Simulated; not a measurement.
Start of a relaxation of (CsGeI3)1/(CsCaBr3)1 cubic perovskite (001) superlattice on CsCaBr3 (CsGeI3 and CsCaBr3 held in this type, which need not be the stable form; untilted, as the cell's symmetry holds it, where a distortion can lie lower):

```xyz
10
Lattice="5.7700 0.0000 0.0000 0.0000 5.7700 0.0000 0.0000 0.0000 11.9140" Properties=species:S:1:pos:R:3 pbc="T T T"
Cs     0.0000     0.0000     0.0000
I      2.8850     2.8850     0.0000
Ge     2.8850     2.8850     3.0720
I      2.8850     0.0000     3.0720
I      0.0000     2.8850     3.0720
Cs     0.0000     0.0000     6.0505
Br     2.8850     2.8850     6.0505
Ca     2.8850     2.8850     8.9355
Br     2.8850     0.0000     8.9355
Br     0.0000     2.8850     8.9355
```

Calculation: PBE (plane waves to 420 eV, PAW). Spin–orbit coupling is left out. Its k-point mesh 4×4×2, Fermi–Dirac width 0.01 eV.

Held fixed: cell quantities a, b, angles; free forces relaxed under 0.02 eV/Å.

Problem. What does it relax into, and how much energy is released?

Solution. The energy falls by 0.070 eV, and the end has space group P4mm, which the start had and the run cannot lower.

```xyz
10
Lattice="5.7700 0.0000 0.0000 0.0000 5.7700 0.0000 0.0000 0.0000 11.9684" Properties=species:S:1:pos:R:3 pbc="T T T"
Cs     0.0000     0.0000    -0.0213
I      2.8850     2.8850     0.0787
Ge     2.8850     2.8850     3.1194
I      2.8850     0.0000     3.1618
I      0.0000     2.8850     3.1618
Cs     0.0000     0.0000     6.1220
Br     2.8850     2.8850     5.9876
Ca     2.8850     2.8850     8.8600
Br     2.8850     0.0000     8.9366
Br     0.0000     2.8850     8.9366
```
